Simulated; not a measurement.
System: cubic perovskite BaHfO₃. Method: r²SCAN (plane waves, PAW).

Settings: plane-wave cutoff 600 eV, 6×6×6 k mesh, finite displacements, scalar-relativistic PAW data made under PBE.

Computed at the level's own relaxed cell.

```yaml
crystal:
  lattice:
    - [4.17713, 0.00000, 0.00000]
    - [0.00000, 4.17713, 0.00000]
    - [0.00000, 0.00000, 4.17713]
  atoms:
    - { symbol: Ba, position: [0.00000, 0.00000, 0.00000] }
    - { symbol: Hf, position: [0.50000, 0.50000, 0.50000] }
    - { symbol: O, position: [0.50000, 0.00000, 0.50000] }
    - { symbol: O, position: [0.00000, 0.50000, 0.50000] }
    - { symbol: O, position: [0.50000, 0.50000, 0.00000] }
```

Harmonic phonon frequencies (cm⁻¹; i marks an imaginary mode; at Γ without the LO shift):

| q point | frequencies |
|---|---|
| Γ | 0 0 0 110 110 110 195 195 195 219 219 219 519 519 519 |

Note: the relaxation could not lower the start's symmetry, so the cell can be a saddle point above a distorted one.
